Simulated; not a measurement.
Start from GaS in the beta-GaS type structure (space group P6_3/mmc, No. 194; a = 3.534 Å, c = 15.041 Å; layered, stacked along the Cartesian z axis).

One thing is altered: full substitution Ga → Ge, then cell and atoms are relaxed.

Levels (PAW, earlier PAW set): PBEsol-D3(BJ) (420 eV, spin-orbit coupling left out); PBEsol+SOC (420 eV, spin-orbit coupling included).

The geometry is relaxed with PBEsol-D3(BJ).

| Item | Result |
|---|---|
| PBEsol-D3(BJ) valence-band top at Γ | 0.00, -1.37, -1.39 eV |
| PBEsol-D3(BJ) lowest conduction level above the VBM at special points | K 0.70 eV; M 0.74 eV; H 0.85 eV; L 0.92 eV |
| PBEsol-D3(BJ) smallest direct gap | 1.63 eV |

**Question.** What does PBEsol+SOC give at this geometry for the valence-band top at Γ, lowest conduction level above the VBM at special points and smallest direct gap?

**Answer.** The valence-band top at Γ (three highest distinct levels, from the VBM, degenerate ones listed once) changes from 0.00, -1.37, -1.39 eV to 0.00, -1.34, -1.36 eV; the lowest conduction level above the VBM at special points changes from K 0.70 eV; M 0.74 eV; H 0.85 eV; L 0.92 eV to K 0.70 eV; M 0.74 eV; H 0.84 eV; L 0.91 eV; the smallest direct gap is still 1.63 eV.

Single points use the geometry relaxed with PBEsol-D3(BJ). The spin-orbit shifts are approximate. Stability against distortions was not tested. As relaxed here, GeS is a hypothetical phase, not in the database extracts checked. On relaxing, GeS lost the metal–metal bonds of the beta-GaS type: each Ge keeps only its three S neighbours, at 2.40 Å, though the space group is still P6_3/mmc.
